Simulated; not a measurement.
Base system: SnO in the litharge type structure (space group P4/nmm, No. 129; a = 3.7927 Å, c = 4.7644 Å; layered, stacked along the Cartesian z axis).

Method: r2SCAN+rVV10 (PAW; 500 eV plane waves; no SOC), earlier PAW set.

For the base:

| Item | Value |
|---|---|
| Band gap | zero |
| In-plane lattice parameter a | 7.167 bohr |
| Shortest interatomic distance | 4.188 bohr |

Perturbation: a free-standing slab of 2 layers (8 atoms, 4 a layer) is cut normal to the stacking axis, with 15 Å of vacuum and the in-plane cell relaxed.

### Question
Estimate the effect on the gap character, band gap, in-plane lattice parameter a, shortest interatomic distance and excess energy per area of both faces.

### Answer
The gap character is indirect, k = (0, 0.111, 0) in the run's primitive reciprocal basis → M; the band gap changes from zero to 1.14 eV; the in-plane lattice parameter a falls by 0.037 bohr (7.167 bohr → 7.130 bohr); the shortest interatomic distance falls by 0.004 bohr to 4.184 bohr; the excess energy per area of both faces (slab less bulk energy over the cell's area: twice a surface energy) comes out as 0.5 J/m² (uncertain by up to 0.09 J/m²).

Slab and bulk share the same in-plane k-mesh (9 × 9 × 1 and 9 × 9 × 7). Stability against distortions was not tested. All final runs are without spin polarisation. Real bulk SnO is a semiconductor with a small indirect gap; at this level its bands just touch, so the zero gap can change with the level of theory.
